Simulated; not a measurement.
**Al2Pt, thickness series**

Start from Al2Pt (space group Fm-3m, No. 225).

```
CELL_PARAMETERS angstrom
      0.00000     2.97308     2.97308
      2.97308     0.00000     2.97308
      2.97308     2.97308     0.00000
ATOMIC_POSITIONS crystal
  Al 0.25000 0.25000 0.25000
  Al 0.75000 0.75000 0.75000
  Pt 0.00000 0.00000 0.00000
```

Cartesian axes are those of the cell as printed.

Free-standing slabs (3 atom(s) a layer) normal to [111] with 15 Å of vacuum; in-plane cell held at bulk.

Levels (PAW): PBE (420 eV, scalar-relativistic without spin-orbit coupling); PBEsol (420 eV, no SOC).

The base cell above is that of PBE; each level relaxes its own structures.

| case | shortest interatomic distance, PBE | shortest interatomic distance, PBEsol |
|---|---|---|
| 1 layer | 2.496 Å | 2.479 Å |
| 2 layers | 2.505 Å | 2.486 Å |
| 3 layers | 2.506 Å | [?] |
| 4 layers | 2.499 Å | [?] |
| 5 layers | 2.501 Å | 2.484 Å |
| 6 layers | 2.507 Å | [?] |

Task: Complete the table.

Result: 
- 3 layers, shortest interatomic distance, PBEsol: 2.488 Å
- 4 layers, shortest interatomic distance, PBEsol: 2.481 Å
- 6 layers, shortest interatomic distance, PBEsol: 2.490 Å

PBE lies above PBEsol in every row, by 0.017 Å to 0.019 Å. They put the cases in the same order.

Whether these cells are dynamically stable was not tested. The final runs are not spin-polarised.
